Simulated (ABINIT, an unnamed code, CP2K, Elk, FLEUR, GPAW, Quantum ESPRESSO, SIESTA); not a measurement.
HgI₂ (Cmc2_1, 6 atoms in the cell) computed with different codes at matched settings

Self-consistent single point.

```yaml
crystal:
  lattice:
    - [2.46657, -3.70211, 0.00000]
    - [2.46657, 3.70211, 0.00000]
    - [0.00000, 0.00000, 13.90428]
  atoms:
    - { symbol: Hg, position: [0.65651, 0.34349, 0.00125] }
    - { symbol: Hg, position: [0.34349, 0.65651, 0.50125] }
    - { symbol: I, position: [0.60265, 0.39735, 0.63110] }
    - { symbol: I, position: [0.39735, 0.60265, 0.13110] }
    - { symbol: I, position: [0.08497, 0.91503, 0.37094] }
    - { symbol: I, position: [0.91503, 0.08497, 0.87094] }
```

All programs got the same cell, k-point mesh and kind of occupations (some realise fixed ones as a very narrow smearing) (in the unnamed code's words: kpoints.mp_grid.grid = 4 4 1; scf.occupations.method = fixed); potentials, basis and cutoffs are each program's usual ones.

| code | model | pressure (GPa) | largest force (eV/Å) | gap on the mesh (eV) | k-points | cutoff |
|---|---|---|---|---|---|---|
| GPAW | PBEsol, GPAW PAW datasets PBEsol (made by gpaw-setup) | -0.10 | 0.130 | 2.242 | 7 | 550 eV |
| SIESTA | GGA PBEsol, numerical atomic orbitals DZP, PseudoDojo PBEsol standard norm-conserving potentials (rewritten from UPF to PSML) | -3.35 | 0.360 | 2.545 | 11 | grid 350 Ry |
| unnamed code | PBEsol, PAW files made with PBE | -0.41 | 0.042 | 2.173 | 7 | 30.9 Ry |
| Elk | PBEsol, all-electron FP-LAPW, Elk's shipped species files, default APW+lo basis | – | – | 2.151 | 7 | default |
| CP2K | PBEsol, GPW, DZVP-MOLOPT-PBE-GTH basis, GTH-PBE potentials (POTENTIAL_UZH) | 0.79 | 0.436 | 2.245 | 10 | grid 500 Ry |
| ABINIT | PBEsol, norm-conserving pseudopotentials (PseudoDojo nc-sr-04 PBEsol standard) | -0.48 | 0.055 | 2.168 | 7 | 35 Ha |
| FLEUR | PBEsol, all-electron FLAPW (FLEUR), scalar-relativistic valence | – | 0.042 | 2.176 | 7 | Kmax 4.4 1/bohr |
| Quantum ESPRESSO | PBEsol, GBRV 1.5 ultrasoft (PBESOL) pseudopotentials | -0.32 | 0.034 | 2.166 | 7 | 40 Ry |

Size of the force on each atom (eV/Å): Sizes of forces hide their directions.

| code | Hg1 | Hg2 | I3 | I4 | I5 | I6 |
|---|---|---|---|---|---|---|
| GPAW | 0.002 | 0.002 | 0.130 | 0.130 | 0.123 | 0.123 |
| SIESTA | 0.002 | 0.002 | 0.360 | 0.360 | 0.349 | 0.349 |
| unnamed code | 0.003 | 0.003 | 0.042 | 0.042 | 0.036 | 0.036 |
| CP2K | 0.003 | 0.003 | 0.436 | 0.436 | 0.435 | 0.435 |
| ABINIT | 0.003 | 0.003 | 0.055 | 0.055 | 0.054 | 0.054 |
| FLEUR | 0.003 | 0.003 | 0.042 | 0.042 | 0.033 | 0.033 |
| Quantum ESPRESSO | 0.003 | 0.003 | 0.034 | 0.034 | 0.024 | 0.024 |

A dash marks a value that a program does not give, or that is left out as unsure.

Gaps are read on the mesh.

The spread over the programs that give each value: pressure within 4.14 GPa; largest force within 0.402 eV/Å; gap on the mesh within 0.394 eV.

The starting cell comes from a database of computed structures (which also holds hypothetical and non-ambient phases and stackings), without a prior relaxation at this level. Its lattice was rescaled by a random factor within 2.5 % of one. On the unnamed code's run: Spin-orbit coupling is off.

Question: Why do the programs differ, and what cannot be compared?

Answer: Differences of this kind can come from the potentials, where these differ, and from what each basis and cutoff leave unconverged. The valence holds different numbers of electrons (GPAW 64, SIESTA 68, the unnamed code 108, CP2K 52, ABINIT 68, FLEUR 104, Quantum ESPRESSO 52). The zero of total energies and Fermi levels follows the potentials and each program's conventions, so they are not compared here. SIESTA and CP2K use small atom-centred bases, whose incompleteness enters pressures, forces and empty levels differently from a plane-wave cutoff. Elk and FLEUR treat all electrons, but the usual bases taken here (sphere radii, linearisation, local orbitals, empty states) were not tested for convergence, so the values are no reference for the others. The unnamed code's pressure is given at a fixed set of plane waves, as the other plane-wave codes print theirs. The programs reduce the same mesh by symmetry to different extents, which changes the work and not the result. In the pressure, SIESTA (by 2.99) and CP2K (by 1.15) lie more than 1 GPa from the median of the plane-wave programs. In the gap, SIESTA (by 0.375) lies more than 0.12 eV from the median of the plane-wave programs. In the force vectors, GPAW (by 0.124), SIESTA (by 0.323) and CP2K (by 0.442) lie more than 0.08 eV/Å from the median of the plane-wave programs.

Keys are those of the unnamed code.
